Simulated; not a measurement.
Consider Ga$_{2}$O$_{3}$ (space group C2/m, No. 12).

```xyz
10
Lattice="6.2280 -1.5416 0.0000 6.2280 1.5416 0.0000 -1.3917 0.0000 5.7101" Properties=species:S:1:pos:R:3 pbc="T T T"
Ga     0.0138     0.0000     4.5380
Ga    11.0505     0.0000     1.1722
Ga     7.7649     0.0000     1.7940
Ga     3.2994     0.0000     3.9161
O      1.8844     0.0000     0.6233
O      9.1799     0.0000     5.0869
O      1.3782     0.0000     3.2224
O      9.6861     0.0000     2.4877
O      5.8210     0.0000     1.4658
O      5.2433     0.0000     4.2444
```

Cartesian axes are those of the cell as printed.

(Cell as relaxed with PBE.)

Levels (PAW, earlier PAW set): PBE (420 eV, no spin-orbit coupling); PBEsol (420 eV, scalar-relativistic without spin-orbit coupling).

Each level relaxes its own structure.

| base | PBE | PBEsol |
|---|---|---|
| volume per atom | 10.96 Å³ | 10.56 Å³ |
| band gap | 2.01 eV | 2.22 eV |

It is then changed as follows: a pure shear with ε_xy = ε_yx = -0.0099, atoms relaxed at fixed cell.

| quantity | PBE | PBEsol |
|---|---|---|
| band gap | 2.01 eV | 2.22 eV |
| stress (xx, yy, zz, yz, xz, xy; compression positive) | (0.03, -0.01, 0.03, 0.31, 0.00, 1.76) GPa | (0.01, -0.02, 0.04, 0.36, -0.01, 1.81) GPa |
| smallest direct gap | 2.03 eV | 2.24 eV |
| largest internal atomic displacement | 0.016 Å | 0.017 Å |
| shift of the gap caused by the change | -0.01 eV | -0.01 eV |

PBE's band gap lies 0.21 eV below PBEsol's; PBE's smallest direct gap lies 0.21 eV below PBEsol's; the two agree on the shift of the gap caused by the change. Neither level is exact; PBEsol is the comparison here, not a measurement.

The cells carry an imposed strain or load. Whether these cells are dynamically stable was not tested.
